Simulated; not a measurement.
## CsSnBr3, element substitutions

Base system: CsSnBr3 in the cubic perovskite structure (space group Pm-3m, No. 221).

```
CsSnBr3
1.0
    5.76446     0.00000     0.00000
    0.00000     5.76446     0.00000
    0.00000     0.00000     5.76446
Cs Sn Br
1 1 3
Direct
  0.00000   0.00000   0.00000
  0.50000   0.50000   0.50000
  0.00000   0.50000   0.50000
  0.50000   0.50000   0.00000
  0.50000   0.00000   0.50000
```

Each row replaces one element on all its sites; cell and atoms are relaxed.

Level of theory: DFT with PBEsol, PAW potentials and a 420 eV plane-wave cutoff, no spin-orbit coupling, earlier PAW set.

```tsv
variant	band gap	shortest interatomic distance
base	0.22 eV	2.882 Å
Sn → Mo	zero	2.676 Å
Sn → Os	zero	[?]
Sn → Pb	1.44 eV	[?]
```

Q: Some entries are withheld; estimate them.

A: 
- Sn → Os, shortest interatomic distance: 2.584 Å
- Sn → Pb, shortest interatomic distance: 2.936 Å

The magnetic state is the one reached from the starting moments; the real material's order can differ, and small cells can't hold many antiferromagnetic ones. Spin-orbit coupling, missing from the scalar runs, can matter with Pb. Whether these cells are dynamically stable was not tested. As relaxed here, CsMoBr3 and CsOsBr3 are hypothetical phases, not in the database extracts checked. No Hubbard U is applied, and correlation can decide whether such a compound is a metal. Many cubic perovskites are stable only at high temperature; tilts and polar distortions were not tested. This is not the structure that CsPbBr3 has at room temperature and ambient pressure. A zero or small gap of CsSnBr3 can be the functional's error rather than a property of the material.
